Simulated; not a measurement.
We consider CsCl-type SmCu (structure not from a measured cell), described by PBEsol (PAW).

Settings: plane-wave cutoff 500 eV, 16×16×16 k mesh, Fermi–Dirac smearing 0.1 eV, spin-polarised start, scalar-relativistic PAW data made under PBE.

Cell (relaxed at this level):

```cif
data_CuSm
_chemical_formula_sum 'Sm1 Cu1'
_space_group_name_H-M_alt 'P 1'
_space_group_IT_number 1
_cell_length_a 3.51302
_cell_length_b 3.51302
_cell_length_c 3.51302
_cell_angle_alpha 90.000
_cell_angle_beta 90.000
_cell_angle_gamma 90.000
loop_
_space_group_symop_operation_xyz
  'x, y, z'
loop_
_atom_site_label
_atom_site_type_symbol
_atom_site_fract_x
_atom_site_fract_y
_atom_site_fract_z
_atom_site_occupancy
Sm1 Sm 0.50000 0.50000 0.50000 1
Cu1 Cu 0.00000 0.00000 0.00000 1
```

What does this level give for the magnetic moment (largest site, within a sphere)?


- magnetic moment (largest site, within a sphere) = 5.63 μB

The run finds no gap.

Note: the magnetic order was assumed, not searched for or taken from measurement; the relaxation could not lower the start's symmetry, so the cell can be a saddle point above a distorted one; the 4f shell is treated without U or exact exchange, so its levels and filling can be wrong.

Moments are spin moments.

Spin–orbit coupling is not included.

Computed values are for the static lattice.
